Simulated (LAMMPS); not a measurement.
Size series of Si (diamond structure), shape wire, axis or normal [110], heated in steps at 2.5e+12 K/s, fast enough to overshoot.

Model: classical MD, pair style meam/spline, file Si_1.meam.spline, run in LAMMPS.

| atoms | melting temperature |
|---|---|
| 136 | - |
| 472 | about 1440 K (steps of 51 K) |
| 1048 | about 1440 K (steps of 51 K) |

Caution (row 136): the potential energy dips on heating as the particle rearranges, so no melting point is read from it.
